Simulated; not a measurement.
# ZrSiO4 (space group I4_1/amd, No. 141)

```yaml
crystal:
  lattice:
    - [-3.33879, 3.33879, 3.01197]
    - [3.33879, -3.33879, 3.01197]
    - [3.33879, 3.33879, -3.01197]
  atoms:
    - { symbol: O, position: [0.13587, 0.31965, 0.81621] }
    - { symbol: O, position: [0.61413, 0.93035, 0.68379] }
    - { symbol: O, position: [0.24656, 0.93035, 0.31621] }
    - { symbol: O, position: [0.50344, 0.31965, 0.18379] }
    - { symbol: O, position: [0.68035, 0.86413, 0.18379] }
    - { symbol: O, position: [0.06965, 0.75344, 0.68379] }
    - { symbol: O, position: [0.06965, 0.38587, 0.31621] }
    - { symbol: O, position: [0.68035, 0.49656, 0.81621] }
    - { symbol: Si, position: [0.50000, 0.50000, 0.00000] }
    - { symbol: Si, position: [0.25000, 0.75000, 0.50000] }
    - { symbol: Zr, position: [0.75000, 0.25000, 0.50000] }
    - { symbol: Zr, position: [0.00000, 0.00000, 0.00000] }
```

All numbers come from PBE (PAW, no spin-orbit coupling), earlier PAW set. k-mesh 6×6×6 (Γ-centred); smearing 0.05 eV (Fermi–Dirac).

The volume per atom is 11.19 Å³, the density is 4.53 g/cm³ and the band gap is 4.61 eV (uncertain: the edges found on the path are not clean extrema). The total energy is -1183.045 eV/atom (σ→0; compares only within this code and set-up).

Stability against distortions was not tested.
